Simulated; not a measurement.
The reference is CdSe in the wurtzite structure (space group P6_3mc, No. 186; a = 4.3829 Å, c = 7.1547 Å). Axes: x lies along a and z along c of the hexagonal cell.

Calculations: PBE (PAW, spin-orbit coupling left out), earlier PAW set.

Perturbation: the cell is scaled by 0.9935 in all directions; the atoms relax in the strained cell.

### Question
Predict the stress tensor and what it implies for the stiffness.

### Answer
Stress of the strained cell less that of the base (GPa, compression positive):
```
   0.91    0.00    0.00
   0.00    0.91    0.00
   0.00    0.00    0.91
```

Then B = −ΔP/(ΔV/V₀) with ΔV/V₀ = -0.0194 gives secant stiffness values (nonlinear terms included at this strain): B (at held cell shape; as the stress is isotropic, the free-shape value is practically the same) ≈ 47 GPa.

Whether these cells are dynamically stable was not tested.
